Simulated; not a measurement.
Start of a relaxation of (Ni,Pt)Ge alloy cell NiPt7Ge8 (MnP type start), prepared with a machine-learned potential:

```yaml
crystal:
  lattice:
    - [-5.50070, -0.00252, -6.46423]
    - [5.50064, 0.00610, -6.46615]
    - [5.49462, -7.67166, 0.00100]
  atoms:
    - { symbol: Ge, position: [0.89252, 0.51552, 0.11781] }
    - { symbol: Ge, position: [0.65259, 0.75739, 0.63370] }
    - { symbol: Ge, position: [0.15296, 0.27087, 0.62603] }
    - { symbol: Ge, position: [0.39131, 0.02270, 0.12403] }
    - { symbol: Ge, position: [0.35748, 0.23448, 0.38219] }
    - { symbol: Ge, position: [0.09704, 0.47913, 0.87397] }
    - { symbol: Ge, position: [0.59741, 0.99261, 0.86630] }
    - { symbol: Ge, position: [0.85869, 0.72730, 0.37597] }
    - { symbol: Ge, position: [0.27376, 0.63662, 0.38072] }
    - { symbol: Ge, position: [0.01659, 0.89753, 0.87399] }
    - { symbol: Ge, position: [0.53002, 0.39008, 0.86530] }
    - { symbol: Ge, position: [0.76782, 0.14637, 0.37629] }
    - { symbol: Ge, position: [0.97624, 0.11338, 0.11928] }
    - { symbol: Ge, position: [0.71998, 0.35992, 0.63470] }
    - { symbol: Ge, position: [0.23341, 0.85247, 0.62601] }
    - { symbol: Ge, position: [0.48218, 0.60363, 0.12371] }
    - { symbol: Pt, position: [0.06329, 0.18911, 0.37526] }
    - { symbol: Ni, position: [0.81226, 0.43690, 0.87461] }
    - { symbol: Pt, position: [0.31359, 0.93931, 0.87411] }
    - { symbol: Pt, position: [0.56164, 0.68478, 0.37844] }
    - { symbol: Pt, position: [0.18671, 0.56090, 0.12474] }
    - { symbol: Pt, position: [0.93641, 0.81069, 0.62589] }
    - { symbol: Ni, position: [0.43774, 0.31310, 0.62539] }
    - { symbol: Pt, position: [0.68836, 0.06522, 0.12156] }
    - { symbol: Pt, position: [0.93708, 0.81013, 0.12566] }
    - { symbol: Pt, position: [0.68357, 0.06804, 0.62477] }
    - { symbol: Pt, position: [0.19488, 0.55744, 0.62839] }
    - { symbol: Pt, position: [0.43631, 0.31322, 0.12161] }
    - { symbol: Pt, position: [0.31292, 0.93987, 0.37434] }
    - { symbol: Pt, position: [0.05512, 0.19256, 0.87161] }
    - { symbol: Pt, position: [0.56643, 0.68196, 0.87523] }
    - { symbol: Pt, position: [0.81369, 0.43678, 0.37839] }
```

Method: PBE (plane waves to 420 eV, PAW). No spin–orbit coupling; the runs are not spin-polarised. Its k-point mesh 5×5×5, Fermi–Dirac width 0.05 eV.

Held fixed: nothing of the cell; free forces relaxed under 0.03 eV/Å.

**Question.** What does it relax into, and how much energy is released?

**Answer.** The energy falls by 0.759 eV, and the end has space group P-1.

```yaml
crystal:
  lattice:
    - [-5.43998, -0.00200, -6.77276]
    - [5.47211, 0.00070, -6.80216]
    - [5.45386, -7.27440, -0.01541]
  atoms:
    - { symbol: Ge, position: [0.85693, 0.55445, 0.10813] }
    - { symbol: Ge, position: [0.67239, 0.73970, 0.63377] }
    - { symbol: Ge, position: [0.17358, 0.26297, 0.62648] }
    - { symbol: Ge, position: [0.36114, 0.05356, 0.11809] }
    - { symbol: Ge, position: [0.39307, 0.19555, 0.39187] }
    - { symbol: Ge, position: [0.07642, 0.48703, 0.87352] }
    - { symbol: Ge, position: [0.57761, 0.01030, 0.86623] }
    - { symbol: Ge, position: [0.88886, 0.69644, 0.38191] }
    - { symbol: Ge, position: [0.26238, 0.65578, 0.37954] }
    - { symbol: Ge, position: [0.05564, 0.85885, 0.88492] }
    - { symbol: Ge, position: [0.55920, 0.36351, 0.87538] }
    - { symbol: Ge, position: [0.75789, 0.16656, 0.37458] }
    - { symbol: Ge, position: [0.98762, 0.09422, 0.12046] }
    - { symbol: Ge, position: [0.69080, 0.38649, 0.62462] }
    - { symbol: Ge, position: [0.19436, 0.89115, 0.61508] }
    - { symbol: Ge, position: [0.49211, 0.58344, 0.12542] }
    - { symbol: Pt, position: [0.05749, 0.22254, 0.33537] }
    - { symbol: Ni, position: [0.83006, 0.42103, 0.90920] }
    - { symbol: Pt, position: [0.33091, 0.92415, 0.90547] }
    - { symbol: Pt, position: [0.55090, 0.71276, 0.33928] }
    - { symbol: Pt, position: [0.19251, 0.52746, 0.16463] }
    - { symbol: Pt, position: [0.91909, 0.82585, 0.59453] }
    - { symbol: Ni, position: [0.41994, 0.32897, 0.59080] }
    - { symbol: Pt, position: [0.69910, 0.03724, 0.16072] }
    - { symbol: Pt, position: [0.92130, 0.83154, 0.09119] }
    - { symbol: Pt, position: [0.71499, 0.06584, 0.66125] }
    - { symbol: Pt, position: [0.21939, 0.54257, 0.66333] }
    - { symbol: Pt, position: [0.42230, 0.33080, 0.08975] }
    - { symbol: Pt, position: [0.32870, 0.91846, 0.40881] }
    - { symbol: Pt, position: [0.03061, 0.20743, 0.83667] }
    - { symbol: Pt, position: [0.53501, 0.68416, 0.83875] }
    - { symbol: Pt, position: [0.82770, 0.41920, 0.41025] }
```
